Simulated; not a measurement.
FeS2 (Pnnm), PBEsol, rigid bands: N_v = 2.23e20 cm⁻³ at 300 K and a hole conductivity mass of 2.29 mₑ along y (a = (4.37, 0.00, 0.00) Å; b = (0.00, 5.33, 0.00) Å; c = (0.00, 0.00, 3.34) Å).

**Question.** For 1e16 holes per cm³ at 300 K, place the Fermi level, estimate the Seebeck coefficient of a parabolic band with constant τ, and give mobility and conductivity for τ = 50 fs.

**Answer.** The level lies k_BT ln(N_v/p) = 0.259 eV above the valence-band maximum. S ≈ +(k_B/e)[ln(N_v/p) + 5/2] = 1078 μV/K, against 1139 μV/K from the full bands (mean over directions). μ = eτ/m = 38.4 cm²/(V·s) and σ = peμ = 0.0615 S/cm. τ is assumed, not computed.

Band transport and this doping are assumed; polarons and phonon drag are left out. Spin-orbit coupling is left out; where it splits the top of the valence band, N_v and the p-type Seebeck coefficient come out somewhat high without it.

Formula and space group known from diffraction (Crystallography Open Database), not checked to be the room-temperature form: FeS2 (Pnnm). Treated as nonmagnetic, magnetic states not searched for: FeS2 (Pnnm).
